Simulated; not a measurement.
# Response to strain in Na2S

The parent structure is Na2S in the anti-fluorite structure (space group Fm-3m, No. 225).

```
CELL_PARAMETERS angstrom
      0.00000     3.28397     3.28397
      3.28397     0.00000     3.28397
      3.28397     3.28397     0.00000
ATOMIC_POSITIONS crystal
  Na 0.25000 0.25000 0.25000
  Na 0.75000 0.75000 0.75000
  S  0.00000 0.00000 0.00000
```

Cartesian axes are those of the cell as printed.

Strains are applied to the cell and any free atomic positions relax; under biaxial strain the out-of-plane vector relaxes too.

Computed with PBE, no spin-orbit coupling.

| biaxial strain, plane normal [111], relaxed out of plane (%) | out-of-plane strain (%) |
|---|---|
| 0 | 0.00 |
| 0.42 | -0.26 |
| 0.83 | -0.51 |
| 1.25 | -0.79 |
| 1.67 | -1.05 |
| 2.08 | ? |
| 2.5 | -1.54 |

Task: Fit ε⊥ = −νε + γε² (strains in %) to the rows shown and predict the withheld row.

Result: Least squares on the printed values gives ν = 0.64 (the biaxial Poisson response) and γ = 0.007 (largest residual 0.01 %); this predicts -1.29 %, and the run gives -1.30 %, in agreement.

Whether these cells are dynamically stable was not tested.
